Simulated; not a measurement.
## Input and output of a self-consistent single point for RuSi (R3, 8 atoms in the cell) (unnamed code)

Method of the run: PBEsol, PAW files made with PBE (plane waves; the unnamed code).

Input as run:

Unnamed-code input:
```yaml
crystal:
  lattice:
    - [4.685900, 0.000000, 0.000000]
    - [0.000000, 4.685900, 0.000000]
    - [0.000000, 0.000000, 4.685900]
  atoms:
    - { symbol: Si, position: [0.162000, 0.338000, 0.662000] }
    - { symbol: Si, position: [0.662000, 0.162000, 0.338000] }
    - { symbol: Si, position: [0.844161, 0.844161, 0.844161] }
    - { symbol: Si, position: [0.338000, 0.662000, 0.162000] }
    - { symbol: Ru, position: [0.872000, 0.628000, 0.372000] }
    - { symbol: Ru, position: [0.372000, 0.872000, 0.628000] }
    - { symbol: Ru, position: [0.128000, 0.128000, 0.128000] }
    - { symbol: Ru, position: [0.628000, 0.372000, 0.872000] }
basis:
  ecutwfc: 420.0
kpoints:
  mp_grid: { grid: [4, 4, 4] }
hamiltonian:
  xc: pbesol
  pseudopotentials: { paw: { folder: ./paw }, kind: paw }
scf:
  occupations: { method: fermi_dirac, width: 0.01 }
output:
  forces: true
  eigenvalues: true
  stress: true
```

Output (repeated stretches shortened):

```
WARN dft: RAYON_NUM_THREADS=1 ignored (pool sized by the plan → 1); use --threads N
Pseudopotentials: kind: paw
Pseudopotential: Si, paw, valence charge 4
Pseudopotential: Ru, paw, valence charge 16
Crystal: 8 atoms, lattice volume = 102.891 Å³
Basis set: ecut = 420 eV, 2007 PW (Γ), exchange–correlation on 64×64×64 points (8 copies of the dense FFT grid, shifted against one another)
Bands: 48, of which v1, the nominal top of the filled ones, is band 40 counted from 1 (39 counted from 0)
Symmetry: 3 space group operations
Space group: R3 (ITA 146), of the structure as read, at distance tolerance 4.7e-5 Å
k-points: 14 of 64 (time reversal used)
PAW frozen core: Si, regenerated for the run's functional, and the local potential with it
PAW frozen core: Ru, regenerated for the run's functional, and the local potential with it
Initial density: superposition of atomic densities (chi_scale 0.1, normalization cell, long waves kept (reshape's long-wave potential 0.00 eV rms))
Initial wavefunctions: pseudopotential atomic-orbital guess
Eigensolver: davidson
Functional: x = pbesol(κ = 0.804, μ = 0.12345679012345678), c = pbesol(β = 0.046)
SCF iter   1: F=—  HF=-25761.961635 eV  |F-HF|=—  |Δ(HF+E_count)|=         —  Δρ=1.22e-1  dr2=1.72e1  ethr=3.10e-3  ⟨swp⟩=6.9  Hψ=2733  notcnv=0
all-band conjugate gradients solve this SCF's bands
preconditioner: auto → Resta (q_TF=auto, 2.616 Å⁻¹)
SCF iter   2: F=—  HF=-25758.322288 eV  |F-HF|=—  |Δ(HF+E_count)|=    3.64e0  Δρ=4.86e-2  dr2=2.22e0  ethr=3.10e-3  ⟨swp⟩=2.6  Hψ=1385  notcnv=0  defer=33
SCF iter   3: F=—  HF=-25757.776762 eV  |F-HF|=—  |Δ(HF+E_count)|=   5.46e-1  Δρ=1.10e-2  dr2=8.11e-2  ethr=2.78e-3  ⟨swp⟩=2.0  Hψ=973  notcnv=0  defer=33
SCF iter   4: F=—  HF=-25757.759423 eV  |F-HF|=—  |Δ(HF+E_count)|=   1.73e-2  Δρ=1.57e-3  dr2=2.10e-3  ethr=1.01e-4  ⟨swp⟩=2.0  Hψ=1193  notcnv=0  defer=33
SCF iter   5: F=—  HF=-25757.758812 eV  |F-HF|=—  |Δ(HF+E_count)|=   6.12e-4  Δρ=3.50e-4  dr2=1.41e-4  ethr=2.62e-6  ⟨swp⟩=2.0  Hψ=1220  notcnv=0  defer=33
SCF iter   6: F=—  HF=-25757.758784 eV  |F-HF|=—  |Δ(HF+E_count)|=   2.76e-5  Δρ=4.09e-5  dr2=1.37e-6  ethr=1.77e-7  ⟨swp⟩=2.0  Hψ=904  notcnv=0  defer=33
SCF iter   7: F=—  HF=-25757.758752 eV  |F-HF|=—  |Δ(HF+E_count)|=   3.17e-5  Δρ=9.15e-6  dr2=7.80e-8  ethr=1.25e-10  ⟨swp⟩=11.4  Hψ=2956  notcnv=0
SCF iter   8: F=-25757.758752 eV  HF=-25757.758752 eV  |F-HF|=4.26e-9  |Δ(HF+E_count)|=   1.15e-8  Δρ=2.17e-6  dr2=5.61e-9  ethr=9.75e-11  ⟨swp⟩=2.0  Hψ=2087  notcnv=0
SCF 1 converged in 8 iterations: F = -25757.758752 eV  dr2 = 5.61e-9
SCF converged after 8 iterations
Free energy (F): -25757.758752 eV
Harris-Foulkes:  -25757.758752 eV  (|F-HF|=4.26e-9)
Internal energy: -25757.758750 eV  (E = F + TS)
E sigma→0 (E₀):  -25757.758751 eV
Entropy (-TS):   -0.000002 eV (-0.000 meV/atom)
Fermi energy:    18.365821 eV
--- Per-component energies (eV) ---
  E_band       = -352.233566
  E_kinetic    = 2034.941474
  E_local      = -7000.612668  (includes V_loc(G=0)·N_el)
  E_nonlocal   = 1750.592156
  E_hartree    = 2545.151752
  E_xc         = -912.711402
  E_vxc        = -1066.059857  (∫ρ·V_xc dr)
  E_paw        = -15755.909626  (= ΣΔE_a)
  E_vpaw       = -1161.399011  (= ΣTr[D̂ρ^β])
  E_aug_tail   = 0.002709  (compensation charges beyond the density's cutoff)
  E_ewald      = -8420.352576
  E_core_change = 1.139430  (= ΣΔE_core)
  E_smearing   = -0.000002  (= −TS)
  E_closure    = 0.000000  (closes the sum)
  Σ components = -25757.758752   (vs F -25757.758752, Δ=0.00e0)
--- Forces (eV/Å), atoms counted from 1 ---
  atom   1  Si     0.02605481     0.03719020     0.00354442
  atom   2  Si     0.00354442     0.02605481     0.03719020
  atom   3  Si    -0.57470640    -0.57470640    -0.57470640
  atom   4  Si     0.03719020     0.00354442     0.02605481
  atom   5  Ru    -0.16721622     0.25182589     0.01591430
  atom   6  Ru     0.01591430    -0.16721622     0.25182589
  atom   7  Ru     0.40740403     0.40740403     0.40740403
  atom   8  Ru     0.25182589     0.01591430    -0.16721622
  max |Σ_I F_I| component: 1.10e-5 eV/Å
--- Stress (GPa, compression-positive) ---
        1.672976       0.280583       0.280582
        0.280582       1.672976       0.280583
        0.280583       0.280582       1.672976
  P = ⅓ Tr σ = 1.6730 GPa (16.730 kbar)
  The stress holds the Pulay correction. Without it, at fixed plane waves, as pw.x and ABINIT print it: P = 1.5051 GPa
--- Band table (eV; the first three rows and the last of 14) ---
  k-point 0: bands = ["-54.3894", "-54.3426", "-54.3269", "-54.3269", "-24.6919", "-24.6575", "-24.6575", "-24.4793", "-24.4793", "-24.4763", "-24.4647", "-24.3074", "-24.3074", "-24.2398", "-24.2398", "-24.2346", "5.6309", "9.8093", "9.8093", [...]
  k-point 1: bands = ["-54.3840", "-54.3489", "-54.3305", "-54.3222", "-24.7060", "-24.6741", "-24.6130", "-24.5172", "-24.5056", "-24.4854", "-24.4042", "-24.3041", "-24.2869", "-24.2568", "-24.2491", "-24.2347", "6.0785", "8.7351", "9.9014", [...]
  k-point 2: bands = ["-54.3752", "-54.3592", "-54.3299", "-54.3213", "-24.7103", "-24.6854", "-24.5639", "-24.5488", "-24.5151", "-24.5127", "-24.3390", "-24.3262", "-24.2773", "-24.2609", "-24.2549", "-24.2440", "7.2568", "7.3005", "10.1962", [...]
  k-point 13: bands = ["-54.3648", "-54.3403", "-54.3403", "-54.3402", "-24.6754", "-24.6424", "-24.6424", "-24.6354", "-24.4313", "-24.4307", "-24.4307", "-24.4183", "-24.2425", "-24.2425", "-24.2261", "-24.2261", "9.0823", "9.1468", "9.1468", [...]
```

The run converged in 8 iterations.

The starting cell has typed, rounded lattice constants, without a prior relaxation at this level. Its lattice was rescaled by up to half a per cent. One atom was moved a little off its site on purpose. Spin polarisation is off. The unnamed code's pressure includes its estimate of the finite-basis (Pulay) stress.
